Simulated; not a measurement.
TiAl3: point defects

Consider an 8-atom supercell of TiAl3 (space group I4/mmm, No. 139; a = 3.8456 Å, c = 8.6194 Å) at its relaxed geometry.

One neutral defect a cell, atoms relaxed at fixed cell.

The values are results of PBE, no spin-orbit coupling, earlier PAW set, not measurements.

```csv
change,largest displacement of a host atom from its site in the perfect cell,pressure
perfect supercell,–,0.0 GPa
Ti vacancy,[?],[?]
Al vacancy,0.01 Å,[?]
H interstitial (started 1.81 Å from the nearest host atom),0.04 Å,[?]
Al interstitial (started 1.92 Å from the nearest host atom),1.10 Å,24.4 GPa
"Al interstitial (started 1.81 Å from the nearest host atom), symmetric start",1.10 Å,24.4 GPa
```

**Question.** Complete the table.

**Answer.** 
- Ti vacancy, largest displacement of a host atom from its site in the perfect cell: 0.02 Å
- Ti vacancy, pressure: -0.8 GPa
- Al vacancy, pressure: -2.3 GPa
- H interstitial (started 1.81 Å from the nearest host atom), pressure: 1.5 GPa

The cell is small, so the values are those of an ordered compound at a high defect concentration; dilute-limit values will differ. Defects with a symmetric start kept the site's symmetry and may sit on a saddle; the others started slightly shaken. The final runs are not spin-polarised.
